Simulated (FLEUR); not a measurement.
## A series of runs on SbAs (R-3m, 2 atoms in the cell)

```yaml
crystal:
  lattice:
    - [2.01275, 1.16206, 3.61233]
    - [-2.01275, 1.16206, 3.61233]
    - [0.00000, -2.32412, 3.61233]
  atoms:
    - { symbol: As, position: [0.00000, 0.00000, 0.00000] }
    - { symbol: Sb, position: [0.50000, 0.50000, 0.50000] }
```

Base run A: LDA (Perdew-Zunger), all-electron FLAPW (FLEUR), scalar-relativistic valence, self-consistent single point.

Its settings: Kmax = 3.9 1/bohr; GmaxXC = 15.6 1/bohr; xcFunctional = pz; jspins = 1; l_soc = F; mode = gauss; fermiSmearingEnergy = 0.00183747 Htr; mesh (inpgen div1-3) = 7 7 7; inpgen gamma flag = false; Gmax = 15.6 1/bohr; numbands = 0; maxIterBroyd = 25; imix = Anderson; alpha = 0.05; precondParam = 0; minDistance = 1e-05 me/bohr^3; ctail = T; kcrel = 0; coretail_lmax = 0; theta = 0.

The starting cell comes from a database of published, mostly measured structures (it also holds non-ambient and calculated ones), without a prior relaxation at this level. With As at 0 and Sb at 1/2 the atomic layers are evenly spaced, an idealised structure held by symmetry: real SbAs has the arsenic-type structure, whose layers pair up into buckled bilayers. The energies here belong to the unpaired structure. Values depend on the basis (sphere radii, cutoffs, local orbitals), which need not be converged. No gap is read from this output.

ΔE is the total energy (no entropy term) per atom less that of run A. 

```json
[
 {"run": "A", "fermiSmearingEnergy": "0.00183747 Htr", "ΔE (meV/atom)": "0.00"},
 {"run": "B", "fermiSmearingEnergy": "7.35e-05 Htr", "ΔE (meV/atom)": "-0.12"},
 {"run": "C", "fermiSmearingEnergy": "0.00036749 Htr", "ΔE (meV/atom)": "-0.12"},
 {"run": "D", "fermiSmearingEnergy": "0.00091873 Htr", "ΔE (meV/atom)": "-0.09"},
 {"run": "E", "fermiSmearingEnergy": "0.00367493 Htr", "ΔE (meV/atom)": "0.60"},
 {"run": "F", "fermiSmearingEnergy": "0.0055124 Htr", "ΔE (meV/atom)": "1.92"},
 {"run": "G", "fermiSmearingEnergy": "0.00734986 Htr", "ΔE (meV/atom)": "3.6"},
 {"run": "H", "fermiSmearingEnergy": "0.0110248 Htr", "ΔE (meV/atom)": "8.4"},
 {"run": "I", "fermiSmearingEnergy": "0.0183747 Htr", "ΔE (meV/atom)": "27.3"},
 {"run": "J", "fermiSmearingEnergy": "0.0293995 Htr", "ΔE (meV/atom)": "80.9"}
]
```

Run G against A: The total energy rises by 3.6 meV/atom.

Run H against A: The total energy rises by 8.4 meV/atom.

Run J against A: The total energy rises by 80.9 meV/atom.
